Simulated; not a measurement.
# Point defects in MoP

Consider an 8-atom supercell of MoP (space group P-6m2, No. 187; a = 3.206 Å, c = 3.174 Å) at its relaxed geometry.

One neutral defect a cell, atoms relaxed at fixed cell.

Calculations: Kohn–Sham DFT with the PBEsol functional, run with PAW and 420 eV plane waves, spin-orbit coupling left out.

| change | pressure | largest displacement of a host atom from its site in the perfect cell |
|---|---|---|
| perfect supercell | 0.0 GPa | – |
| Mo interstitial (started 1.93 Å from the nearest host atom), symmetric start | 57.0 GPa | 0.31 Å |
| Rh on a P site, symmetric start | 9.9 GPa | 0.18 Å |
| P on a Mo site (antisite) | 5.2 GPa | 0.12 Å |

In so small a cell the defect repeats every few ångströms: this is an ordered compound, not a dilute defect. Defects with a symmetric start kept the site's symmetry and may sit on a saddle; the others started slightly shaken. All final runs are without spin polarisation. An odd electron count without spin: the antisite cell, Mo3P5.
